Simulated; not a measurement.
The starting structures come from a database of crystals and need not be the phases stable at ambient conditions.

 Where the default PAW files enter, the runs use the earlier of the program's two default sets.

Given:

```
AlGaAs2
1.0
    4.01132     0.00000     0.00000
    2.00566     6.64751     0.00000
    2.00566     0.60514     3.42079
Al Ga As
1 1 2
Direct
  0.99976   0.00072   0.99976
  0.50014   0.49959   0.50014
  0.12484   0.62547   0.12484
  0.62528   0.12417   0.62528
```

Space group of this cell: R3m. The cell is taken as given.

All values below come from r2SCAN (plane waves, PAW).

The current runs along the normal of the first two printed vectors; no spin-orbit coupling. Scaled by the factor s: all lengths (ions clamped). Meshes 10×10×10 and 8×6 across the current in all rows.

| s | mean pressure (GPa) | slowest mid-gap decay constant κ (1/Å) |
|---|---|---|
| 0.98 | 5.2 | 0.100 |
| 1.00 | 0.0 | 0.081 |
| 1.02 | -3.8 | ? |

**Question.** Take the slope of the slowest mid-gap decay constant κ against ln s from the two given rows, extrapolate to s = 1.02, and say what the run there gives.

**Answer.** Slope = (0.100 − 0.081) / ln 0.98 = -0.940 1/Å. The line gives 0.081 + (-0.940) × ln 1.02 = 0.062 1/Å. The run gives 0.061 1/Å, slightly under the line. The miss is too small to be read precisely from values rounded to 0.001 1/Å.
